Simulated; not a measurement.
# Hypothetical fluorite HfGe2: pressure 60 GPa

Take HfGe$_{2}$ in the fluorite structure (space group Fm-3m, No. 225; a = 6.3567 Å; a hypothetical phase, not in the database extracts checked) as the base.

Now apply this change: cell and atoms relaxed at a pressure of 60 GPa.

All numbers come from PBEsol, scalar-relativistic without spin-orbit coupling, earlier PAW set. Settings: 13×13×13 k-points, 0.05 eV Fermi–Dirac smearing.

```csv
quantity,base,changed,shift
lattice parameter a,6.357 Å,5.659 Å,-0.698 Å
enthalpy H = E + PV relative to the base's energy,–,+6.54 eV/atom,–
band gap,zero,zero,–
```

Final structure:

```yaml
crystal:
  lattice:
    - [0.00000, 2.82956, 2.82956]
    - [2.82956, 0.00000, 2.82956]
    - [2.82956, 2.82956, 0.00000]
  atoms:
    - { symbol: Hf, position: [0.00000, 0.00000, 0.00000] }
    - { symbol: Ge, position: [0.25000, 0.25000, 0.25000] }
    - { symbol: Ge, position: [0.75000, 0.75000, 0.75000] }
```

Load acts through the strain it causes; cell and atoms are relaxed under it. No phonon test of stability was made. No other phases were tried under pressure. The final runs are not spin-polarised.
